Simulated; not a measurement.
# H on the 1x1 (100) surface of monoclinic HfO2 (cut with top plane 2 O), one in a 1x1 cell, started at the site 'hollow O-O-O over O at depth 6.8 Å'

Host crystal: monoclinic HfO2, with a band gap (PBE, scalar-relativistic without spin-orbit coupling).

All values below come from r2SCAN, at the PBE geometry (plane waves to 500 eV, PAW).

Model: 25-atom slab, 9.3 Å thick at the start under the adsorbate (thin: gaps and levels are the slab's own), 4x4x1 mesh, Fermi-Dirac 0.01 eV, dipole correction, single point; no symmetry held, on the structure that PBE left; spin-polarised, no spin-orbit, no U, no dispersion correction. The starting moment vanished. The program's check for a lower electronic state was not made. At the end it is bonded to O. In PBE it is, or lies within 0.03 eV of, the lowest of the starts that converged; the order may differ at this level.

- adsorption energy against ½ H2(g) at the same level = 1.17 eV
- gap of the slab = none (metallic: the electron count is odd without a moment, and the number of filled bands differs between k-points)
- highest filled level below the top vacuum level = 2.35 eV
- change of the step from the bottom to the top vacuum level, against the clean slab = -1.50 eV
- height of the binding atom over the mean of the host atoms within 0.3 Å of the top one = 0.894 Å
- magnetic moment of the cell = 0.00 μB
- nearest host atoms of the binding atom = O at 0.97 Å, O at 2.54 Å, Hf at 2.71 Å
- caution = the clean host was not checked against rearrangement in a larger or rattled cell
- note = in the relaxation the adsorbate left its starting site by 2.5 Å
- cost = about 16 core-minutes (a rough figure)

A negative adsorption energy means that the adsorbate is more stable on the surface than in its reference.
